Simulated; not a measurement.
Zincblende CdS under load (space group I-4m2 once strained), PBEsol with spin-orbit coupling, rigid bands. Condition of this run: uniaxial stress zz = 2 GPa (compression positive) (the target of the relaxation). Band gap 0.80 eV, N_c = 1.02e18 cm⁻³ and N_v = 9.09e18 cm⁻³ at 300 K, conductivity masses along y (a = (0.00, 3.05, 2.60) Å; b = (3.05, 0.00, 2.60) Å; c = (3.05, 3.05, 0.00) Å) of 0.132 mₑ (electrons) and 0.834 mₑ (holes). Take k_BT = 0.02585 eV.

**Question.** Find the intrinsic carrier density and the intrinsic Fermi level.

**Answer.** n_i = √(N_c N_v) exp(−E_g/2k_BT) = 3.04e18 × exp(−15.47) = 5.8e11 cm⁻³. The level lies (k_BT/2) ln(N_v/N_c) = 28 meV from mid-gap (positive towards the conduction band). Each 0.1 eV added to the gap lowers n_i by a factor of 6.9.

**Question.** What thermal injection velocity √(2k_BT/πm) limits a ballistic channel along the direction named?

**Answer.** 1.48e7 cm/s for electrons and 5.89e6 cm/s for holes, a ratio of √(m_h/m_e) = 2.51, for dilute carriers.

Rigid bands with the computed gap, which PBEsol puts far below the measured one, so the real intrinsic density is lower by many orders of magnitude; masses take one relaxation time for all states.
